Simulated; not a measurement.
## Element substitutions in W2C

Consider W$_{2}$C (space group P-31m, No. 162; a = 5.201 Å, c = 4.737 Å; a cell from a computed database, its experimental status unchecked).

Each row replaces one element on all its sites; cell and atoms are relaxed.

Calculations: PBEsol (PAW; 420 eV plane waves; scalar-relativistic without spin-orbit coupling).

```json
[
 {"change": "base", "c/a ratio": "0.911", "lattice parameter a": "5.201 Å"},
 {"change": "W → Os", "c/a ratio": "1.033", "lattice parameter a": "4.881 Å"},
 {"change": "C → Sn", "c/a ratio": "1.258", "lattice parameter a": "5.553 Å"},
 {"change": "C → Mo", "c/a ratio": "1.368", "lattice parameter a": "5.211 Å"}
]
```

Stability against distortions was not tested. As relaxed here, Os2C, SnW2 and MoW2 are hypothetical phases, not in the database extracts checked. The final runs are not spin-polarised. SnW2 and MoW2 changed shape or symmetry markedly on relaxing and may have left the parent's structure type.
